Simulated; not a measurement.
Starting geometry of a relaxation of a model of amorphous Hf$_{18}$O$_{38}$Ti, as a machine-learned potential (CHGNet) left it. It is a model cell: composition and starting density were chosen by hand, and all elements were melted together.

```yaml
crystal:
  lattice:
    - [9.03469, 0.00000, 0.00000]
    - [0.00000, 9.03469, 0.00000]
    - [0.00000, 0.00000, 9.03469]
  atoms:
    - { symbol: Hf, position: [0.03679, 0.74260, 0.15384] }
    - { symbol: Hf, position: [0.12648, 0.01929, 0.50255] }
    - { symbol: Hf, position: [0.98006, 0.23890, 0.98247] }
    - { symbol: Hf, position: [0.30358, 0.49858, 0.97013] }
    - { symbol: Hf, position: [0.92750, 0.31301, 0.33889] }
    - { symbol: Hf, position: [0.66455, 0.93846, 0.97258] }
    - { symbol: Hf, position: [0.11025, 0.65274, 0.53460] }
    - { symbol: Hf, position: [0.25106, 0.39432, 0.30672] }
    - { symbol: Hf, position: [0.23977, 0.86071, 0.86496] }
    - { symbol: Hf, position: [0.67079, 0.61954, 0.23867] }
    - { symbol: Hf, position: [0.79676, 0.16159, 0.68696] }
    - { symbol: Hf, position: [0.59097, 0.29010, 0.18151] }
    - { symbol: Hf, position: [0.37553, 0.17141, 0.87943] }
    - { symbol: Hf, position: [0.36622, 0.79835, 0.25300] }
    - { symbol: Hf, position: [0.48248, 0.11009, 0.50554] }
    - { symbol: Hf, position: [0.89940, 0.57115, 0.87621] }
    - { symbol: Hf, position: [0.75618, 0.79143, 0.62754] }
    - { symbol: Hf, position: [0.48552, 0.45743, 0.59234] }
    - { symbol: O, position: [0.72915, 0.42873, 0.33774] }
    - { symbol: O, position: [0.19026, 0.83595, 0.64582] }
    - { symbol: O, position: [0.56488, 0.82347, 0.14880] }
    - { symbol: O, position: [0.47328, 0.62774, 0.35331] }
    - { symbol: O, position: [0.92995, 0.63412, 0.65806] }
    - { symbol: O, position: [0.10959, 0.80703, 0.36859] }
    - { symbol: O, position: [0.35062, 0.95936, 0.40199] }
    - { symbol: O, position: [0.63732, 0.98550, 0.61671] }
    - { symbol: O, position: [0.05508, 0.73230, 0.92846] }
    - { symbol: O, position: [0.77479, 0.77715, 0.39279] }
    - { symbol: O, position: [0.08120, 0.31476, 0.16946] }
    - { symbol: O, position: [0.22057, 0.87633, 0.10136] }
    - { symbol: O, position: [0.35311, 0.67721, 0.86647] }
    - { symbol: O, position: [0.40247, 0.38206, 0.79854] }
    - { symbol: O, position: [0.44791, 0.95264, 0.87977] }
    - { symbol: O, position: [0.18270, 0.21868, 0.41663] }
    - { symbol: O, position: [0.74527, 0.76389, 0.85378] }
    - { symbol: O, position: [0.45716, 0.31584, 0.38757] }
    - { symbol: O, position: [0.31974, 0.11390, 0.65867] }
    - { symbol: O, position: [0.56994, 0.49439, 0.08685] }
    - { symbol: O, position: [0.09688, 0.44093, 0.90641] }
    - { symbol: O, position: [0.92360, 0.96640, 0.60845] }
    - { symbol: O, position: [0.93262, 0.26196, 0.55708] }
    - { symbol: O, position: [0.04104, 0.51162, 0.36811] }
    - { symbol: O, position: [0.60760, 0.26869, 0.62595] }
    - { symbol: O, position: [0.81620, 0.24271, 0.14332] }
    - { symbol: O, position: [0.63175, 0.09110, 0.32120] }
    - { symbol: O, position: [0.61341, 0.62301, 0.62295] }
    - { symbol: O, position: [0.86647, 0.59827, 0.10316] }
    - { symbol: O, position: [0.57136, 0.15145, 0.00540] }
    - { symbol: O, position: [0.85498, 0.89549, 0.12665] }
    - { symbol: O, position: [0.16477, 0.11060, 0.91729] }
    - { symbol: O, position: [0.27367, 0.50691, 0.53537] }
    - { symbol: O, position: [0.35758, 0.31077, 0.10433] }
    - { symbol: O, position: [0.84105, 0.35490, 0.84070] }
    - { symbol: O, position: [0.96015, 0.06928, 0.34149] }
    - { symbol: O, position: [0.23734, 0.60079, 0.17060] }
    - { symbol: O, position: [0.83717, 0.07033, 0.88763] }
    - { symbol: Ti, position: [0.79487, 0.96672, 0.30713] }
```

Calculation: PBE, scalar-relativistic without spin-orbit coupling (plane waves to 420 eV, PAW). Sampling: the zone centre alone; Fermi-Dirac width 0.02 eV; no spin polarisation. The cell may change its shape at fixed volume.

Bonds are counted up to Hf-Hf 3.34 Å, Hf-O 2.76 Å, Hf-Ti 3.23 Å, O-O 1.58 Å, O-Ti 2.49 Å, Ti-Ti 3.12 Å. Two cations that share two anions don't count as bonded, nor two that share one unless they lie closer than Hf-Hf 3.25 Å, Hf-Ti 3.15 Å, Ti-Ti 3.04 Å.

Q: What does the relaxation do?

A: The energy falls by 25 meV/atom in 43 steps, and the largest force component goes from 0.50 to 0.015 eV/Å. Self-consistency was reached. Stress components of up to 2.2 GPa stay. Mean coordination at one set of cut-offs (metal atoms count anions alone where O, N, F or Cl are present): Hf 6.17 to 6.33, O 3.03 to 3.13, Ti 4.00 to 5.00.

Q: Which 6 atoms move most, and how (Å, apart from the cell's own change and a common shift)?

A: 
```csv
atom,dx,dy,dz
Hf18,0.44,0.32,-0.68
O40,-0.24,-0.04,-0.39
Ti57,0.21,-0.01,0.36
O27,0.22,-0.33,-0.04
O41,0.18,-0.29,0.11
O51,0.25,0.19,-0.15
```
